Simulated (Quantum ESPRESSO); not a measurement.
## Worked example: self-consistent single point of TiGa₃ (I4mm, 4 atoms in the cell) in Quantum ESPRESSO

Method of the run: LDA (PZ), GBRV 1.5 ultrasoft (LDA) pseudopotentials (plane waves; Quantum ESPRESSO).

Input as run:

```fortran
&CONTROL
  calculation = 'scf'
  outdir = './tmp/'
  pseudo_dir = './'
  tprnfor = .true.
  tstress = .true.
/
&SYSTEM
  ibrav = 0
  nat = 4
  ntyp = 2
  ecutwfc = 50
  ecutrho = 400
  occupations = 'smearing'
  smearing = 'gaussian'
  degauss = 0.0073499
/
&ELECTRONS
  conv_thr = 1.0e-11
  mixing_beta = 0.7
/
ATOMIC_SPECIES
Ti    47.8670  ti_lda_v1.4.uspp.F.UPF
Ga    69.7230  ga_lda_v1.4.uspp.F.UPF
ATOMIC_POSITIONS {crystal}
Ti    0.00574000    0.00574000    0.00000000
Ga    0.75000000    0.25000000    0.50000000
Ga    0.25000000    0.75000000    0.50000000
Ga    0.50000000    0.50000000    0.00000000
K_POINTS {automatic}
6 6 6  0 0 0
CELL_PARAMETERS {angstrom}
  -1.87478900     1.87478900     4.35533000
   1.87478900    -1.87478900     4.35533000
   1.87478900     1.87478900    -4.35533000
```

The program printed (abridged):

```
     Message from routine setup:
     using ibrav=0 with symmetry is DISCOURAGED, use correct ibrav instead
     G-vector sticks info
     --------------------
     sticks:   dense  smooth     PW     G-vecs:    dense   smooth      PW
     Sum        2619    1315    453                55917    19773    4109

     bravais-lattice index     =            0
     lattice parameter (alat)  =       9.6355  a.u.
     unit-cell volume          =     413.2211 (a.u.)^3
     number of atoms/cell      =            4
     number of atomic types    =            2
     number of electrons       =        69.00
     number of Kohn-Sham states=           42
     kinetic-energy cutoff     =      50.0000  Ry
     charge density cutoff     =     400.0000  Ry
     scf convergence threshold =      1.0E-11
     mixing beta               =       0.7000
     number of iterations used =            8  plain     mixing
     Exchange-correlation=  SLA  PZ   NOGX NOGC
                           (   1   1   0   0   0   0   0)

     crystal axes: (cart. coord. in units of alat)
               a(1) = (  -0.367687   0.367687   0.854174 )
               a(2) = (   0.367687  -0.367687   0.854174 )
               a(3) = (   0.367687   0.367687  -0.854174 )

     reciprocal axes: (cart. coord. in units 2 pi/alat)
               b(1) = (  0.000000  1.359854  0.585361 )
               b(2) = (  1.359854  0.000000  0.585361 )
               b(3) = (  1.359854  1.359854  0.000000 )

     ./ti_lda_v1.4.uspp.F.UPF
     Pseudo is Ultrasoft + core correction, Zval = 12.0
     Using radial grid of  851 points,  6 beta functions with:
     Q(r) pseudized with  6 coefficients,  rinner =    1.000   1.000   1.000
                                                       1.000   1.000

     ./ga_lda_v1.4.uspp.F.UPF
     Pseudo is Ultrasoft + core correction, Zval = 19.0
     Using radial grid of  871 points,  6 beta functions with:
     Q(r) pseudized with  8 coefficients,  rinner =    1.250   1.250   1.250
                                                       1.250   1.250

     atomic species   valence    mass     pseudopotential
     Ti               12.00    47.86700     Ti( 1.00)
     Ga               19.00    69.72300     Ga( 1.00)

      8 Sym. Ops. (no inversion) found

   Cartesian axes

     site n.     atom                  positions (alat units)
         1        Ti     tau(   1) = (   0.0000000   0.0000000   0.0098059  )
         2        Ga     tau(   2) = (   0.0000000   0.3676865   0.4270870  )
         3        Ga     tau(   3) = (   0.3676865   0.0000000   0.4270870  )
         4        Ga     tau(   4) = (   0.0000000   0.0000000   0.8541740  )

     number of k points=    30  Gaussian smearing, width (Ry)=  0.0073
                       cart. coord. in units 2pi/alat
        k(    1) = (   0.0000000   0.0000000   0.0000000), wk =   0.0092593
        k(    2) = (   0.2266423   0.2266423   0.0000000), wk =   0.0370370
        k(    3) = (   0.4532847   0.4532847   0.0000000), wk =   0.0370370
   [... 27 lines left out ...]

     Dense  grid:    55917 G-vectors     FFT dimensions: (  64,  64,  64)

     Smooth grid:    19773 G-vectors     FFT dimensions: (  45,  45,  45)

     Initial potential from superposition of free atoms

     starting charge      65.0000, renormalised to      69.0000

     negative rho (up, down):  9.157E-04 0.000E+00

     Self-consistent Calculation

     iteration #  1     ecut=    50.00 Ry     beta= 0.70
     Davidson diagonalization with overlap
     ethr =  1.00E-02,  avg # of iterations =  3.1

     total energy              =   -1286.78803697 Ry
     estimated scf accuracy    <     100.72169240 Ry

     iteration #  2     ecut=    50.00 Ry     beta= 0.70
     Davidson diagonalization with overlap
     ethr =  1.00E-02,  avg # of iterations =  5.5

     total energy              =   -1343.25919740 Ry
     estimated scf accuracy    <     221.79889926 Ry

     iteration #  3     ecut=    50.00 Ry     beta= 0.70
     Davidson diagonalization with overlap
     ethr =  1.00E-02,  avg # of iterations =  5.4

     total energy              =   -1366.18784397 Ry
     estimated scf accuracy    <      19.17983250 Ry

   [... 13 blocks of this kind left out ...]

     iteration # 17     ecut=    50.00 Ry     beta= 0.70
     Davidson diagonalization with overlap
     ethr =  5.65E-13,  avg # of iterations =  4.2

     negative rho (up, down):  4.191E-04 0.000E+00

     total energy              =   -1364.29359288 Ry
     estimated scf accuracy    <          8.8E-11 Ry

     iteration # 18     ecut=    50.00 Ry     beta= 0.70
     Davidson diagonalization with overlap
     ethr =  1.28E-13,  avg # of iterations =  2.5

     negative rho (up, down):  4.191E-04 0.000E+00

     End of self-consistent calculation

          k = 0.0000 0.0000 0.0000 (  2459 PWs)   bands (ev):

   -79.7023 -79.6947 -79.6947 -79.6846 -79.6846 -79.6685 -79.6672 -79.6598
   -79.6598 -41.9846 -18.6093 -18.6093 -18.5187  -0.9225  -0.7862  -0.7561
    -0.6061  -0.6061  -0.5766  -0.5766  -0.5351  -0.5259  -0.5015  -0.3569
    -0.3311  -0.3311  -0.2993  -0.1327   2.6885  10.0824  10.9491  12.8795
    12.8795  12.9357  14.6647  15.2809  16.3534  16.3534  17.2817  17.6802
    17.6802  18.1949

          k = 0.2266 0.2266 0.0000 (  2453 PWs)   bands (ev):

   -79.7023 -79.6949 -79.6922 -79.6872 -79.6844 -79.6683 -79.6674 -79.6598
   -79.6597 -41.9836 -18.6194 -18.6168 -18.5174  -0.8570  -0.7184  -0.6952
    -0.6375  -0.5871  -0.5786  -0.5687  -0.5081  -0.4906  -0.4780  -0.4004
    -0.3933  -0.3435  -0.3428  -0.2157   3.3046  10.4406  10.8551  10.9053
    12.3154  12.7751  13.3152  16.3155  16.3895  16.5019  16.6285  17.3626
    19.1629  19.6022

   [... 28 blocks of this kind left out ...]

     the Fermi energy is    14.1329 ev

!    total energy              =   -1364.29359288 Ry
     estimated scf accuracy    <          4.2E-12 Ry
     smearing contrib. (-TS)   =      -0.00033710 Ry
     internal energy E=F+TS    =   -1364.29325578 Ry

     The total energy is F=E-TS. E is the sum of the following terms:
     one-electron contribution =    -987.95874005 Ry
     hartree contribution      =     528.12315768 Ry
     xc contribution           =    -161.32935942 Ry
     ewald contribution        =    -743.12831399 Ry

     convergence has been achieved in  18 iterations

     negative rho (up, down):  4.191E-04 0.000E+00

     Forces acting on atoms (cartesian axes, Ry/au):

     atom    1 type  1   force =    -0.00000000   -0.00000000   -0.01028779
     atom    2 type  2   force =     0.00000000    0.00000000    0.00651781
     atom    3 type  2   force =     0.00000000    0.00000000    0.00651781
     atom    4 type  2   force =     0.00000000    0.00000000   -0.00274784

     Total force =     0.014084     Total SCF correction =     0.000005

     negative rho (up, down):  4.191E-04 0.000E+00
          total   stress  (Ry/bohr**3)                   (kbar)     P=      -45.33
  -0.00030984   0.00000000  -0.00000000          -45.58        0.00       -0.00
   0.00000000  -0.00030984   0.00000000            0.00      -45.58        0.00
  -0.00000000   0.00000000  -0.00030477           -0.00        0.00      -44.83

   JOB DONE.
```

The run converged in 18 iterations.

The starting cell comes from a database of computed structures (which also holds hypothetical and non-ambient phases and stackings), without a prior relaxation at this level. Its lattice was rescaled by up to half a per cent. One atom was moved a little off its site on purpose. Spin polarisation is off. With a pressure of about -5 GPa the cell is away from its equilibrium volume at this level.

Cost on one core of a shared machine: roughly 2 min.
